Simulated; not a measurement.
Results of PBE+SOC (PAW) for rock-salt LaS.

Settings: plane-wave cutoff 520 eV, PAW data made under PBE.

Computed at the level's own relaxed cell.

Problem. Give the computed volume per atom and equilibrium lattice constant a.

Solution. 
volume per atom: 25.44 Å³/atom
equilibrium lattice constant a: 5.882 Å

Note: the relaxation could not lower the start's symmetry, so the cell can be a saddle point above a distorted one.

The computed numbers hold no vibrational or temperature effects.

Cost on a shared machine: about 7 core-minutes (a rough figure).

The program is a first-principles code.
